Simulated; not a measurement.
**MgAl2C2 with two functionals, pressure 3 GPa**

Start from MgAl2C2 (space group P-3m1, No. 164; a = 3.3911 Å, c = 5.8251 Å; a cell from a computed database, its experimental status unchecked).

(Cell as relaxed with PBE.)

Levels (PAW): PBE (420 eV, no spin-orbit coupling); PBEsol (420 eV, no spin-orbit coupling).

Each level relaxes its own structure.

```json
[
 {"base": "volume per atom", "PBE": "11.60 Å³", "PBEsol": "11.39 Å³"},
 {"base": "lattice parameter a", "PBE": "3.391 Å", "PBEsol": "3.375 Å"},
 {"base": "band gap", "PBE": "1.72 eV", "PBEsol": "1.66 eV"}
]
```

Modification: cell and atoms relaxed at a pressure of 3 GPa.

```json
[
 {"quantity": "gap character", "PBE": "indirect, K–Γ (75 % along) → k = (0, 0.455, -1/3) in the run's primitive reciprocal basis", "PBEsol": "indirect, K–Γ (75 % along) → k = (0, 0.455, -1/3) in the run's primitive reciprocal basis"},
 {"quantity": "band gap", "PBE": "1.73 eV", "PBEsol": "1.67 eV"},
 {"quantity": "shortest interatomic distance", "PBE": "2.002 Å", "PBEsol": "1.993 Å"},
 {"quantity": "c/a ratio", "PBE": "1.709", "PBEsol": "1.703"}
]
```

PBE's band gap lies 0.06 eV above PBEsol's; PBE's shortest interatomic distance lies 0.0085 Å above PBEsol's (0.4 %); PBE's c/a ratio lies 0.0068 above PBEsol's; the two agree on the gap character. Neither level is exact; PBEsol is the comparison here, not a measurement.

Load acts through the strain it causes; cell and atoms are relaxed under it. Whether these cells are dynamically stable was not tested.
